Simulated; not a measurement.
Input:

```xyz
10
Lattice="3.2163 0.0000 0.0000 0.0000 4.5485 0.0000 0.0000 0.0000 21.4326" Properties=species:S:1:pos:R:3 pbc="T T T"
N      2.4122     2.2259     7.4659
Ga     0.8041     1.3178     7.7050
N      4.0203     4.4896     9.0929
Ga     2.4122     3.3731     9.0630
N      5.6285     6.7896    10.7163
Ga     4.0203     5.6487    10.7163
N      7.2366     9.0381    12.3396
Ga     5.6285     7.9216    12.3696
N      8.8448    11.3229    13.9667
Ga     7.2366    10.4148    13.7276
```

No spin polarisation.

The values are results of DFT with PBE, PAW potentials and a 420 eV plane-wave cutoff, spin-orbit coupling left out, not measurements. Settings: 10×7×1 k-points, 0.05 eV Fermi–Dirac smearing. The cell is a slab with vacuum along z.

Question: Predict the smallest direct gap.

Answer: 1.52 eV.

Question: Predict the gap character.

Answer: Indirect, Γ–Z (40 % along) → Γ.

Question: What band gap does the calculation give?

Answer: 1.41 eV.

Question: What is the computed layer's space group (with vacuum)?

Answer: Pmm2 (No. 25).

No phonon test of stability was made. The cell was made from GaN in the zinc blende structure (space group F-43m, No. 216) by this change: a free-standing slab of 5 layers (10 atoms, 2 a layer) is cut normal to [110], with 15 Å of vacuum and the in-plane cell held at bulk. This is not the structure that GaN has at room temperature and ambient pressure.
